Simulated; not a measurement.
## WS2 under a change: biaxial strain −0.60 %, plane normal [001], relaxed out of plane

Consider WS2 (space group P6_3/mmc, No. 194; a = 3.154 Å, c = 12.141 Å; layered, stacked along the Cartesian z axis). Axes: x lies along a and z along c of the hexagonal cell.

Modification: compressive biaxial strain of 0.60 % in the plane normal to [001], as in epitaxy on a mismatched substrate; the out-of-plane cell vector and the atoms relax.

Computed with PBE-D3(BJ) (plane waves to 420 eV, PAW, no spin-orbit coupling). k-mesh 12×12×3 (Γ-centred); smearing 0.05 eV (Fermi–Dirac).

The volume per atom drops by 0.177 Å³ (17.43 Å³ → 17.26 Å³) and the space group stays P6_3/mmc (No. 194). The shortest interatomic distance falls by 0.38 pm to 240.4 pm and the pressure (mean of the normal stresses, compression positive) goes from zero to 1.24 GPa. The band gap increases by 0.02 eV to 0.90 eV and the gap stays indirect, from Γ to the same conduction valley about halfway between K and Γ (k = (0.167, 1/3, 0) in the reciprocal basis of the cell below; base: 47 % along K–Γ). The smallest direct gap goes up by 0.09 eV to 1.92 eV and the width of the top valence band hardly moves (1.88 eV before, 1.87 eV after). The electron mass amounts to 0.43 mₑ out of plane, 0.52 mₑ in plane (off the special points) and the hole mass changes from 0.88 mₑ along c, 0.55 mₑ across (at Γ) to 0.84 mₑ out of plane, 0.59 mₑ in plane (at Γ). The valence-band top at Γ (three highest levels, from the VBM) goes from 0.00, -1.30, -1.42 eV to 0.00, -1.35, -1.44 eV and the out-of-plane strain is +0.18 %. The mean in-plane stress (compression positive) amounts to +1.9 GPa.

Final structure (turned so that z lies along the plane normal):

```
WS2
1.0
    3.13521     0.00000     0.00000
    1.56760     2.71517     0.00000
    0.00000     0.00000    12.16293
W S
2 4
Direct
  0.66667   0.66667   0.75000
  0.33333   0.33333   0.25000
  0.66667   0.66667   0.38003
  0.33333   0.33333   0.88003
  0.33333   0.33333   0.61997
  0.66667   0.66667   0.11997
```

With W present, leaving out spin-orbit coupling can change the band edges. Masses are band curvatures over ±0.01 Å⁻¹ around the edge. No phonon test of stability was made.

The program is an electronic-structure code.
